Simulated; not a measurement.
The work function (top / bottom face where they differ) in a series of structures.

Cell A: a slab of Ru (hcp, P6₃/mmc) cut along (0001), 21 atoms, hexagonal cell of 5.44 Å (25.7 Å²), symmetry P3m1, 9.5 Å thick under 17 Å of vacuum, in-plane vectors held at the crystal's; planes from bottom to top: Ru4 × 5 | N; added, foreign or displaced atoms, above the top plane: N bound to 3 Ru at 1.93 Å; spin state with PBE: run without spin, k-point mesh 10×10×1.
```yaml
crystal:
  lattice:
    - [5.44387, 0.00000, 0.00000]
    - [2.72194, 4.71453, 0.00000]
    - [0.00000, 0.00000, 26.10547]
  atoms:
    - { symbol: Ru, position: [0.99934, 0.99934, 0.31043] }
    - { symbol: Ru, position: [0.50133, 0.99934, 0.31043] }
    - { symbol: Ru, position: [0.99934, 0.50133, 0.31043] }
    - { symbol: Ru, position: [0.50000, 0.50000, 0.31060] }
    - { symbol: Ru, position: [0.83428, 0.33286, 0.38977] }
    - { symbol: Ru, position: [0.33286, 0.33286, 0.38977] }
    - { symbol: Ru, position: [0.83333, 0.83333, 0.38919] }
    - { symbol: Ru, position: [0.33286, 0.83428, 0.38977] }
    - { symbol: Ru, position: [0.00031, 0.00031, 0.47199] }
    - { symbol: Ru, position: [0.49938, 0.00031, 0.47199] }
    - { symbol: Ru, position: [0.00031, 0.49938, 0.47199] }
    - { symbol: Ru, position: [0.50000, 0.50000, 0.47219] }
    - { symbol: Ru, position: [0.83371, 0.33314, 0.55505] }
    - { symbol: Ru, position: [0.33314, 0.33314, 0.55505] }
    - { symbol: Ru, position: [0.83333, 0.83333, 0.55288] }
    - { symbol: Ru, position: [0.33314, 0.83371, 0.55505] }
    - { symbol: Ru, position: [0.99094, 0.99094, 0.63747] }
    - { symbol: Ru, position: [0.51811, 0.99094, 0.63747] }
    - { symbol: Ru, position: [0.99094, 0.51811, 0.63747] }
    - { symbol: Ru, position: [0.50000, 0.50000, 0.63396] }
    - { symbol: N, position: [0.16667, 0.16667, 0.67554] }
```

Cell B: a slab of Ru (hcp, P6₃/mmc) cut along (0001), 6 atoms, hexagonal cell of 2.72 Å (6.4 Å²), symmetry P3m1, 9.9 Å thick under 16 Å of vacuum, in-plane vectors held at the crystal's; planes from bottom to top: Ru × 5 | N; added, foreign or displaced atoms, above the top plane: N bound to 3 Ru at 1.96 Å; spin state with PBE: run without spin, k-point mesh 20×20×1.
```xyz
6
Lattice="2.7219 0.0000 0.0000 1.3610 2.3573 0.0000 0.0000 0.0000 26.1055" Properties=species:S:1:pos:R:3 pbc="T T T"
Ru     0.0000     0.0000     8.0783
Ru     2.7219     1.5715    10.1533
Ru     0.0000     0.0000    12.2954
Ru     2.7219     1.5715    14.4048
Ru     0.0000     0.0000    16.7897
N      1.3610     0.7858    17.9597
```

Plane-wave PAW calculations with the program, its default PAW set, cutoff 420 eV, 500 eV for r2SCAN. The structures are at rest with PBE, within the held lattices; other levels are single points on them. Neutral cells; Fermi-Dirac smearing of at most 0.10 eV in the solids, energies taken to zero width. The lattices are those relaxed with PBE, so at other levels the solids can be strained, which adds to the spread. Larger cells are relaxed from a start prepared with the learned potential CHGNet till forces fall under 0.03 eV/Å, which some starts already meet. Cells are local rest points, mostly with their start's symmetry. No Hubbard U is applied. Values are for these cell sizes. The runs are scalar-relativistic, without spin-orbit coupling. A dispersion term ran beside these levels; it doesn't touch the electrons. Vacuum level less Fermi level; the slabs are metallic.

### Question
Give the work function (top / bottom face where they differ) (eV) at the level r2SCAN, cell by cell.

### Answer
```csv
cell,r2SCAN
A,5.31 / 5.00
B,7.17 / 5.01
```

With r2SCAN the top face's value of B exceeds that of A by 1.86 eV.

### Question
Does the picture change with the functional?

### Answer
```json
[
 {"system": "A", "PBE": "5.27 / 4.99"},
 {"system": "B", "PBE": "6.94 / 5.01"}
]
```

With PBE the top face's value of B exceeds that of A by 1.67 eV.
